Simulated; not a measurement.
Start from TeO$_{2}$ (space group P4_12_12, No. 92).

```yaml
crystal:
  lattice:
    - [4.83658, 0.00000, 0.00000]
    - [0.00000, 4.83658, 0.00000]
    - [0.00000, 0.00000, 7.46918]
  atoms:
    - { symbol: Te, position: [0.97947, 0.97947, 0.50000] }
    - { symbol: Te, position: [0.52053, 0.47947, 0.75000] }
    - { symbol: Te, position: [0.02053, 0.02053, 0.00000] }
    - { symbol: Te, position: [0.47947, 0.52053, 0.25000] }
    - { symbol: O, position: [0.74971, 0.85838, 0.30711] }
    - { symbol: O, position: [0.64162, 0.24971, 0.55711] }
    - { symbol: O, position: [0.25029, 0.14162, 0.80711] }
    - { symbol: O, position: [0.35838, 0.75029, 0.05711] }
    - { symbol: O, position: [0.24971, 0.64162, 0.44289] }
    - { symbol: O, position: [0.14162, 0.25029, 0.19289] }
    - { symbol: O, position: [0.75029, 0.35838, 0.94289] }
    - { symbol: O, position: [0.85838, 0.74971, 0.69289] }
```

All numbers come from PBEsol (PAW, scalar-relativistic without spin-orbit coupling).

Before the change:

| Quantity | Result |
|---|---|
| Lattice parameter a | 4.837 Å |
| Width of the top valence band | 0.64 eV |
| Band gap | 2.87 eV |
| Smallest direct gap | 2.96 eV |

Now apply this change: a hydrostatic pressure of 1.5 GPa.

Q: What does the calculation give for the lattice parameter a, width of the top valence band, band gap and smallest direct gap after the change?

A: The lattice parameter a decreases by 0.058 Å (4.837 Å → 4.779 Å); the width of the top valence band falls by 0.07 eV to 0.57 eV; the band gap increases by 0.02 eV to 2.89 eV; the smallest direct gap increases by 0.04 eV (2.96 eV → 3.00 eV).

Spin-orbit coupling, missing from the scalar runs, can matter with Te. Load acts through the strain it causes; cell and atoms are relaxed under it. Stability against distortions was not tested.
